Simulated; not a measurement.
Take ZrC in the rock salt structure (space group Fm-3m, No. 225; a = 4.709 Å; relaxed with 0.1 eV smearing) as the base. Axes: x, y, z lie along the cube axes.

Calculations: PBE (PAW; 420 eV plane waves; without spin-orbit coupling).

Before the change:

```
Item                              Value
-----------------------------  --------
Shortest interatomic distance  235.4 pm
Pressure                        0.0 GPa
Band gap                           zero
```

It is then changed as follows: the cell is stretched by 3.00 % along z with no lateral relaxation; the atoms relax in the strained cell.

Q: What does the calculation give for the energy relative to the base, shortest interatomic distance, pressure and band gap after the change?

A: The energy rises by 15 meV/atom; the shortest interatomic distance stays 235.4 pm; the pressure (mean of the normal stresses, compression positive) goes from zero to -5.8 GPa; the band gap is still zero.

No phonon test of stability was made. All final runs are without spin polarisation.
